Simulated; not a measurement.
## Au: energy against volume

Au (fcc, Fm-3m, 17.970 Å³/atom at rest, cube axes along x, y and z) under an equal strain ε along all three axes. PBE in a plane-wave DFT program (PAW, default set), 420 eV, 27×27×27 Γ-centred mesh, Fermi-Dirac smearing 0.10 eV; ions are relaxed within the symmetry of each cell.

Here V stands for volume and E for E less E0.

```
volume (Å³/atom)  E less E0 (meV/atom)  pressure (GPa)
----------------  --------------------  --------------
16.401                               ?               ?
16.914                           30.94           10.13
17.174                           16.92            7.24
17.437                            7.30            4.60
17.702                            1.75            2.19
17.970                            0.00            0.00
18.241                            1.77           -2.00
18.515                            6.80           -3.81
18.791                           14.86           -5.45
19.070                           25.71           -6.93
```

Taking the third-order Birch-Murnaghan form, a cubic in V^(-2/3) for E over the 9 complete rows: With u = V^(-2/3) - 0.146, the rows have u = 0.005764, 0.004229, 0.002714, 0.001226, -0.000241, -0.001689, -0.003116, -0.004518, -0.005902. Least squares gives E = 0.040 + 368.3·u + 833128·u² + 5717542·u³. Residuals (row less fit): 0.003, -0.010, 0.009, -0.004, 0.000, 0.003, -0.009, 0.005, -0.002; standard error 0.008 (degrees of freedom: 5). Its minimum lies at u = -0.000222, so V0 = (0.145778)^(-3/2) = 17.97. There d²E/du² = 1659000 and d³E/du³ = 3.431e7, so B0 = (4/9) × 17.97^(-7/3) × 1659000 × 0.160218 = 140 GPa (the last factor turns the table's units into GPa).

Question: Predict the withheld E at V = 16.401 from the fit, and compare with the calculation.

Answer: u = 0.008912, so E = 0.040 + 368.3 × 0.008912 + 833128 × 0.008912² + 5717542 × 0.008912³ = 73.539 meV/atom. The calculation gives 73.41 meV/atom, 0.129 meV/atom below the prediction (0.2 % of the range of E in the table). The row lies outside the fitted rows, so this is an extrapolation. From the scatter of the fitted rows alone, a prediction at this place has a standard error of 0.039 meV/atom, so the miss is 3.3 times that.

In a metal these values are sensitive to mesh and smearing; energies are taken to zero smearing, stresses follow the free energy. Other structures, which can take over under pressure, weren't tried. Rows are the converged runs of the series near zero and its far end; series whose fitted rows scatter by over a few per cent of the range, as at a crossing or softening among them, aren't shown in this form.
